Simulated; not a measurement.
# Hypothetical rock salt GaAs, response to strain

Consider GaAs in the rock salt structure (space group Fm-3m, No. 225; a = 5.330 Å; a hypothetical phase, not in the database extracts checked). Axes: x, y, z lie along the cube axes.

Strains are applied to the cell and any free atomic positions relax; under biaxial strain the out-of-plane vector relaxes too.

The values are results of r2SCAN, spin-orbit coupling left out, not measurements.

Candidates:
(a) biaxial strain +2.53 %, plane normal [001], relaxed out of plane
(b) tensor shear ε_xz = +3.69 %
(c) uniaxial strain ε_xx = +1.10 %

Notes on the quantities. energy relative to the base: free energy F.

Order them by energy relative to the base, highest first.

(a) biaxial strain +2.53 %, plane normal [001], relaxed out of plane (+12 meV/atom), (b) tensor shear ε_xz = +3.69 % (+5.8 meV/atom), (c) uniaxial strain ε_xx = +1.10 % (+1.0 meV/atom)

Without a gap, meshes like the base's 15×15×15 leave anisotropic stresses uncertain by several tenths of a GPa, and small strain energies with them. Whether these cells are dynamically stable was not tested. The final runs are not spin-polarised.
